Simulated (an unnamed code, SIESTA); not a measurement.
## One structure in several programs: Bi₂Te₃ (R-3m, 5 atoms in the cell)

Self-consistent single point.

```yaml
crystal:
  lattice:
    - [2.25811, 1.30372, 10.99114]
    - [-2.25811, 1.30372, 10.99114]
    - [0.00000, -2.60744, 10.99114]
  atoms:
    - { symbol: Bi, position: [0.60317, 0.60317, 0.60317] }
    - { symbol: Bi, position: [0.39683, 0.39683, 0.39683] }
    - { symbol: Te, position: [0.78319, 0.78319, 0.78319] }
    - { symbol: Te, position: [0.21681, 0.21681, 0.21681] }
    - { symbol: Te, position: [0.00000, 0.00000, 0.00000] }
```

Shared settings, as the unnamed code writes them: kpoints.mp_grid.grid = 4 4 4; magnetization.spin_orbit = true; scf.occupations.method = fermi_dirac; scf.occupations.width = 0.0015 Ry. Potentials and cutoffs stand in the table.

| code | model | pressure (GPa) | largest force (eV/Å) | cutoff |
|---|---|---|---|---|
| SIESTA | GGA PBE with spin-orbit coupling, numerical atomic orbitals TZP, PseudoDojo PBE fully relativistic norm-conserving potentials (rewritten from UPF to PSML) | – | 0.115 | grid 350 Ry |
| unnamed code | PBE with spin-orbit coupling, default PAW files | -1.52 | 0.175 | 30.9 Ry |

Size of the force on each atom (eV/Å): The two programs' forces point in opposite directions along the c axis on every atom but Te5, where they vanish, so they disagree by more than their sizes show.

| code | Bi1 | Bi2 | Te3 | Te4 | Te5 |
|---|---|---|---|---|---|
| SIESTA | 0.096 | 0.096 | 0.115 | 0.115 | 0.000 |
| unnamed code | 0.035 | 0.035 | 0.175 | 0.175 | 0.000 |

A dash marks a value that a program does not give, or that is left out as unsure.

SIESTA uses small atom-centred bases, whose incompleteness enters pressures, forces and empty levels differently from a plane-wave cutoff.

The shared mesh is coarse (it stands for a supercell whose shortest vector is 18 Å), so the values are not converged in it.

The starting cell comes from a database of computed structures (which also holds hypothetical and non-ambient phases and stackings), without a prior relaxation at this level. Its lattice was rescaled by a random factor within 2.5 % of one.

Left out of this page: Elk (with a known weakness of the program).

Keys are those of the unnamed code.
